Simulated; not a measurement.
Data:

```yaml
crystal:
  lattice:
    - [-3.25275, 3.25275, 3.25275]
    - [3.25275, -3.25275, 3.25275]
    - [3.25275, 3.25275, -3.25275]
  atoms:
    - { symbol: Si, position: [0.20662, 0.20662, 0.20662] }
    - { symbol: Si, position: [0.50000, 0.00000, 0.29338] }
    - { symbol: Si, position: [0.29338, 0.50000, 0.00000] }
    - { symbol: Si, position: [0.00000, 0.29338, 0.50000] }
    - { symbol: Si, position: [0.79338, 0.79338, 0.79338] }
    - { symbol: Si, position: [0.50000, 0.00000, 0.70662] }
    - { symbol: Si, position: [0.70662, 0.50000, 0.00000] }
    - { symbol: Si, position: [0.00000, 0.70662, 0.50000] }
```

No spin polarisation.

Computed with PBE, without spin-orbit coupling. Settings: 10×10×10 k-points, 0.05 eV Fermi–Dirac smearing.

**Question.** Predict the band gap, pressure and space group.

**Answer.** 
* **Band gap**: zero
* **Pressure**: 6.8 GPa
* **Space group**: Ia-3 (No. 206)

The cells carry an imposed strain or load. Whether these cells are dynamically stable was not tested. The cell was made from Si (space group Ia-3, No. 206) by this change: isotropic strain −2.30 %. This is not the structure that Si has at room temperature and ambient pressure.
